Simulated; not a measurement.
Start of a relaxation of Sc-slab on GaN-ML (a run towards one local minimum of the spacing) (the planes next to the gap being Ga/N below and Sc above; GaN-ML a predicted or substrate-bound sheet, here free; layers strained to one cell):

```xyz
6
Lattice="3.2070 0.0000 0.0000 -1.6035 2.7774 0.0000 0.0000 0.0000 28.7500" Properties=species:S:1:pos:R:3 pbc="T T T"
Ga     0.0000     1.8516     9.5000
N      1.6035     0.9258     9.5000
Sc     0.0000     0.0000    11.6000
Sc     1.6035     0.9258    14.1500
Sc     0.0000     0.0000    16.7000
Sc     1.6035     0.9258    19.2500
```

These are PBE+D3(BJ) (plane waves to 420 eV, PAW) values and carry that method's errors. Scalar-relativistic, without spin–orbit coupling. Its k-point mesh 15×15×1, Fermi–Dirac width 0.05 eV. A dipole correction is on.

Held fixed: the whole cell; x and y of atoms 5, 6 are held; free forces relaxed under 0.012 eV/Å.

Task: What does it relax into, and how much energy is released?

Result: The energy falls by 0.108 eV, and the end has space group P3m1, which the start had and the run cannot lower; the largest move of an atom within the cell is 0.343 Å (N2).

```xyz
6
Lattice="3.2070 0.0000 0.0000 -1.6035 2.7774 0.0000 0.0000 0.0000 28.7500" Properties=species:S:1:pos:R:3 pbc="T T T"
Ga     0.0000     1.8516     9.4073
N      1.6035     0.9258     9.1569
Sc     0.0000     0.0000    11.6939
Sc     1.6035     0.9258    14.2450
Sc     0.0000     0.0000    16.8230
Sc     1.6035     0.9258    19.3741
```
